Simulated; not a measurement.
Take Rh in the fcc (Cu type) structure (space group Fm-3m, No. 225; a = 3.8322 Å; relaxed with 0.1 eV smearing) as the base. Axes: x, y, z lie along the cube axes.

All numbers come from plane-wave PAW DFT at the PBE level (unnamed code 420 eV), spin-orbit coupling left out, earlier PAW set.

A first run, uniaxial strain ε_xx = −1.92 %, gives secant values C11 ≈ 430 GPa and C12 ≈ 190 GPa from its stress. A second run applies isotropic strain −2.65 %.

### Question
What does linear elasticity predict for the bulk modulus −ΔP/(ΔV/V₀) in the second run, and what does the run give?

### Answer
Linear elasticity: (C11 + 2 C12)/3 = 270 GPa. The run gives 330 GPa; any difference comes from nonlinear terms at these strains and numerical noise.

Whether these cells are dynamically stable was not tested. All final runs are without spin polarisation.
